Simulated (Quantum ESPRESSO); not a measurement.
A self-consistent single point of ZnGe3 (Pm-3m, 4 atoms in the cell) with Quantum ESPRESSO

Level of theory: PBEsol, PSlibrary ultrasoft (PBE) pseudopotentials (plane waves; Quantum ESPRESSO).

Input as run:

```fortran
&CONTROL
 calculation = 'scf'
 prefix = 'ZnGe3'
 outdir = './work'
 pseudo_dir = './'
 tprnfor = .true.
 tstress = .true.
/
&SYSTEM
 ibrav = 0
 nat = 4
 ntyp = 2
 ecutwfc = 50
 ecutrho = 300
 occupations = 'smearing'
 smearing = 'gaussian'
 degauss = 0.0099958
 input_dft = 'pbesol'
/
&ELECTRONS
 conv_thr = 1.0e-11
/
ATOMIC_SPECIES
Zn    65.3800  Zn.pbe-dn-rrkjus_psl.1.0.0.UPF
Ge    72.6300  Ge.pbe-n-rrkjus_psl.1.0.0.UPF
ATOMIC_POSITIONS {bohr}
Zn    0.000000000    0.000000000    0.000000000
Ge    0.000000000    3.989552000    3.989552000
Ge    3.989552000    0.000000000    3.989552000
Ge    3.989552000    3.989552000    0.000000000
K_POINTS {automatic}
10 10 10  0 0 0
CELL_PARAMETERS {bohr}
   7.979104000     0.000000000     0.000000000
   0.000000000     7.979104000     0.000000000
   0.000000000     0.000000000     7.979104000
```

Output (repeated stretches shortened):

```
     file Zn.pbe-dn-rrkjus_psl.1.0.0.UPF: wavefunction(s)  3D renormalized

     Message from routine setup:
     using ibrav=0 with symmetry is DISCOURAGED, use correct ibrav instead
     G-vector sticks info
     --------------------
     sticks:   dense  smooth     PW     G-vecs:    dense   smooth      PW
     Sum        1513    1005    293                44395    24207    3911

     bravais-lattice index     =            0
     lattice parameter (alat)  =       7.9791  a.u.
     unit-cell volume          =     507.9984 (a.u.)^3
     number of atoms/cell      =            4
     number of atomic types    =            2
     number of electrons       =        24.00
     number of Kohn-Sham states=           16
     kinetic-energy cutoff     =      50.0000  Ry
     charge density cutoff     =     300.0000  Ry
     scf convergence threshold =      1.0E-11
     mixing beta               =       0.7000
     number of iterations used =            8  plain     mixing
     Exchange-correlation= PBESOL
                           (   1   4  10   8   0   0   0)

     crystal axes: (cart. coord. in units of alat)
               a(1) = (   1.000000   0.000000   0.000000 )
               a(2) = (   0.000000   1.000000   0.000000 )
               a(3) = (   0.000000   0.000000   1.000000 )

     reciprocal axes: (cart. coord. in units 2 pi/alat)
               b(1) = (  1.000000  0.000000  0.000000 )
               b(2) = (  0.000000  1.000000  0.000000 )
               b(3) = (  0.000000  0.000000  1.000000 )

     ./Zn.pbe-dn-rrkjus_psl.1.0.0.UPF
     Pseudo is Ultrasoft + core correction, Zval = 12.0
     Using radial grid of 1201 points,  6 beta functions with:
     Q(r) pseudized with 0 coefficients

     ./Ge.pbe-n-rrkjus_psl.1.0.0.UPF
     Pseudo is Ultrasoft + core correction, Zval =  4.0
     Using radial grid of 1207 points,  4 beta functions with:
     Q(r) pseudized with 0 coefficients

     atomic species   valence    mass     pseudopotential
     Zn               12.00    65.38000     Zn( 1.00)
     Ge                4.00    72.63000     Ge( 1.00)

     48 Sym. Ops., with inversion, found

   Cartesian axes

     site n.     atom                  positions (alat units)
         1        Zn     tau(   1) = (   0.0000000   0.0000000   0.0000000  )
         2        Ge     tau(   2) = (   0.0000000   0.5000000   0.5000000  )
         3        Ge     tau(   3) = (   0.5000000   0.0000000   0.5000000  )
         4        Ge     tau(   4) = (   0.5000000   0.5000000   0.0000000  )

     number of k points=    56  Gaussian smearing, width (Ry)=  0.0100
                       cart. coord. in units 2pi/alat
        k(    1) = (   0.0000000   0.0000000   0.0000000), wk =   0.0020000
        k(    2) = (   0.0000000   0.0000000   0.1000000), wk =   0.0120000
        k(    3) = (   0.0000000   0.0000000   0.2000000), wk =   0.0120000
   [... 53 lines left out ...]

     Dense  grid:    44395 G-vectors     FFT dimensions: (  45,  45,  45)

     Smooth grid:    24207 G-vectors     FFT dimensions: (  36,  36,  36)

     Initial potential from superposition of free atoms

     starting charge      23.9942, renormalised to      24.0000

     Self-consistent Calculation

     iteration #  1     ecut=    50.00 Ry     beta= 0.70
     Davidson diagonalization with overlap
     ethr =  1.00E-02,  avg # of iterations =  2.1

     Threshold (ethr) on eigenvalues was too large:
     Diagonalizing with lowered threshold

     Davidson diagonalization with overlap
     ethr =  4.27E-05,  avg # of iterations =  5.3

     total energy              =    -182.96770245 Ry
     estimated scf accuracy    <       0.00987337 Ry

     iteration #  2     ecut=    50.00 Ry     beta= 0.70
     Davidson diagonalization with overlap
     ethr =  4.11E-05,  avg # of iterations =  2.0

     total energy              =    -182.96781047 Ry
     estimated scf accuracy    <       0.00341446 Ry

     iteration #  3     ecut=    50.00 Ry     beta= 0.70
     Davidson diagonalization with overlap
     ethr =  1.42E-05,  avg # of iterations =  2.0

     total energy              =    -182.96886969 Ry
     estimated scf accuracy    <       0.00133667 Ry

   [... 7 blocks of this kind left out ...]

     iteration # 11     ecut=    50.00 Ry     beta= 0.70
     Davidson diagonalization with overlap
     ethr =  1.00E-13,  avg # of iterations =  4.3

     total energy              =    -182.96910427 Ry
     estimated scf accuracy    <          3.3E-11 Ry

     iteration # 12     ecut=    50.00 Ry     beta= 0.70
     Davidson diagonalization with overlap
     ethr =  1.00E-13,  avg # of iterations =  1.3

     End of self-consistent calculation

          k = 0.0000 0.0000 0.0000 (  2969 PWs)   bands (ev):

    -4.6475   0.5084   0.5084   0.8139   0.8139   0.8139   2.8013   2.8013
     4.2205   4.2205   4.2205   6.3326  10.7175  10.7175  10.7175  12.3336

          k = 0.0000 0.0000 0.1000 (  3010 PWs)   bands (ev):

    -4.5671   0.4562   0.5264   0.8033   0.8033   0.8141   2.1152   2.8133
     4.3166   4.3166   4.6685   6.8389  10.3444  10.4602  10.4602  11.7188

   [... 54 blocks of this kind left out ...]

     the Fermi energy is     7.8611 ev

!    total energy              =    -182.96910427 Ry
     estimated scf accuracy    <          8.3E-12 Ry
     smearing contrib. (-TS)   =      -0.00097398 Ry
     internal energy E=F+TS    =    -182.96813029 Ry

     The total energy is F=E-TS. E is the sum of the following terms:
     one-electron contribution =     -83.90295850 Ry
     hartree contribution      =      63.38287993 Ry
     xc contribution           =     -66.14032291 Ry
     ewald contribution        =     -96.30772881 Ry

     convergence has been achieved in  12 iterations

     Forces acting on atoms (cartesian axes, Ry/au):

     atom    1 type  1   force =     0.00000000    0.00000000    0.00000000
   [... zero for the other atoms too ...]

     Total force =     0.000000     Total SCF correction =     0.000000

          total   stress  (Ry/bohr**3)                   (kbar)     P=      -45.76
  -0.00031110   0.00000000   0.00000000          -45.76        0.00        0.00
   0.00000000  -0.00031110   0.00000000            0.00      -45.76        0.00
   0.00000000   0.00000000  -0.00031110            0.00        0.00      -45.76

   JOB DONE.
```

The run converged in 12 iterations.

The starting cell comes from a database of computed structures (which also holds hypothetical and non-ambient phases and stackings), without a prior relaxation at this level. With a pressure of about -5 GPa the cell is away from its equilibrium volume at this level.

Cost on one core of a shared machine: roughly 50 s.
